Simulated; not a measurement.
**CsSnI3, response to strain**

Start from CsSnI$_{3}$ in the cubic perovskite structure (space group Pm-3m, No. 221).

```xyz
5
Lattice="6.0305 0.0000 0.0000 0.0000 6.0305 0.0000 0.0000 0.0000 6.0305" Properties=species:S:1:pos:R:3 pbc="T T T"
Cs     0.0000     0.0000     0.0000
Sn     3.0153     3.0153     3.0153
I      3.0153     0.0000     3.0153
I      0.0000     3.0153     3.0153
I      3.0153     3.0153     0.0000
```

Cartesian axes are those of the cell as printed.

Strains are applied to the cell and any free atomic positions relax; under biaxial strain the out-of-plane vector relaxes too.

The values are results of an electronic-structure code, LDA, PAW, cutoff 420 eV, no spin-orbit coupling, not measurements.

Notes on the quantities. energy relative to the base: free energy F; pressure: mean of the normal stresses, compression positive.

| case | shortest interatomic distance | energy relative to the base | pressure |
|---|---|---|---|
| base | 5.698 bohr | 0 meV/atom | 0.0 GPa |
| biaxial strain −2.50 %, plane normal [111], relaxed out of plane | 5.671 bohr | +3.8 meV/atom | 0.4 GPa |
| biaxial strain −2.00 %, plane normal [111], relaxed out of plane | 5.676 bohr | ? | 0.3 GPa |
| biaxial strain −1.50 %, plane normal [111], relaxed out of plane | 5.680 bohr | +1.3 meV/atom | 0.2 GPa |
| biaxial strain −1.00 %, plane normal [111], relaxed out of plane | ? | +0.6 meV/atom | 0.1 GPa |
| biaxial strain −0.50 %, plane normal [111], relaxed out of plane | 5.692 bohr | +0.1 meV/atom | 0.1 GPa |

**Question.** What belongs in the blanks?

**Answer.** 
- biaxial strain −2.00 %, plane normal [111], relaxed out of plane, energy relative to the base: +2.4 meV/atom
- biaxial strain −1.00 %, plane normal [111], relaxed out of plane, shortest interatomic distance: 5.686 bohr

No phonon test of stability was made. The final runs are not spin-polarised. Many cubic perovskites are stable only at high temperature; tilts and polar distortions were not tested.
